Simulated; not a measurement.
Sc2Ge2O7 (Fd-3m, No. 227, 22 atoms in the cell; start mp-757450): band gap by level of theory

No measured value is used here.

| level (code) | value (eV) |
|---|---|
| LDA | 3.70 (indirect) |
| PBEsol+SOC | 3.77 (indirect) |
| r²SCAN+SOC | 4.31 (indirect) |
| HSE06 | 5.66 (indirect) |

Computed values are for a static lattice. Spin–orbit coupling is included only where a level's name says +SOC; with heavier elements it mostly lowers gaps and can invert bands.  PBEsol+SOC, r²SCAN+SOC: the gap is read on the k mesh or supercell of the run alone and can be too large. Values are at the PBEsol cell. Cutoffs and k meshes differ between the levels. The program's density-functional and Hartree–Fock values are scalar-relativistic unless marked +SOC, with PAW data made under PBE.

A start named mp-… is a Materials Project structure, which need not be a measured phase.

The program is a first-principles code.
